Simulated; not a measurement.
Sc on the 1x1 (111) surface of rock-salt TiN (cut with top plane Ti), one in a 2x1 cell, energies for each (15.6 Å²). Energies are against an atom of hcp Sc, without zero-point or thermal terms; each row is named by its start.

Host crystal: rock-salt TiN, a metal or without a clear band gap (PBE).

Computed with PBE (plane waves to 420 eV, PAW).

Slab: 15 atoms, 7.2 Å thick at the start under the adsorbate (thin: gaps and levels are the slab's own); k 5x10x1, smearing 0.1 eV, dipole-corrected; 6 atoms held, the rest relaxed; each run with such symmetry as its start has; no spin, no spin-orbit, no U, no dispersion correction.

A negative adsorption energy means that the adsorbate is more stable on the surface than in its reference. All four starts end at the same kind of site, close to a Ti-Ti bridge: of the 4 Ti counted as bonded, two are at the nearest distance and the other two much farther off (3.36 Å or more). Heights count from the host atoms within 0.3 Å of the top one.

```csv
starting site,E_ads (eV),height (Å),nearest host atom (Å),bonded to,Δ work function (eV),lateral drift (Å)
top Ti,0.00,2.33,Ti 2.81,4 Ti,-1.81,2.5
over N at depth 1.1 Å,0.00,2.33,Ti 2.82,4 Ti,-1.81,1.0
hollow Ti-Ti-Ti over Ti at depth 2.3 Å,0.00,2.33,Ti 2.81,4 Ti,-1.82,0.7
bridge Ti-Ti (span 3.0 Å),0.00,2.33,Ti 2.82,4 Ti,-1.81,0.1
```
